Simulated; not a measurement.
For L1₀ (CuAu-type) FePt, rVV10 (PAW) gives:

- equilibrium lattice constant a: 2.752 Å
- lattice parameter c: 3.781 Å
- enthalpy of formation: -0.178 eV/atom
- magnetic moment on the Fe site: 2.94 μB

Task: What does r²SCAN (PAW) give for the same quantities?

Result: 
- lattice constant a: 2.732 Å (shrinks by 0.7 %)
- lattice parameter c: 3.727 Å (decreases by 1.4 %)
- formation enthalpy: -0.340 eV/atom (moves by -0.162 eV/atom)
- magnetic moment on the Fe site: 3.29 μB (increases by 0.35 μB)

For comparison: lattice constant a 2.727 Å (measured, room temperature, no zero-point or thermal correction, P4/mmm two-atom cell, a_fct/√2; as tabulated in Sawada et al. (2023), arXiv:2212.12065); lattice parameter c 3.726 Å (measured, room temperature, no zero-point or thermal correction, 0.1 GPa; as tabulated in Sawada et al. (2023), arXiv:2212.12065); formation enthalpy -0.238 ± 0.02 eV/atom (measured, 298 K, copied from a table, unchecked, not corrected to a static lattice; as tabulated in Wang et al. (2021), doi:10.1038/s41598-021-94550-5).

Changes are worked out from the printed values.

Unless a cell is named, each level is at its own relaxed cell (rVV10 14.32, r²SCAN 13.91 Å³/atom).

Levels without +SOC leave out spin–orbit coupling, which shifts energies and cells of such heavy elements.

Spin-polarised runs: rVV10 (parallel moments), r²SCAN (parallel moments).

The program's density-functional and Hartree–Fock values are scalar-relativistic unless marked +SOC, with PAW data made under PBE.
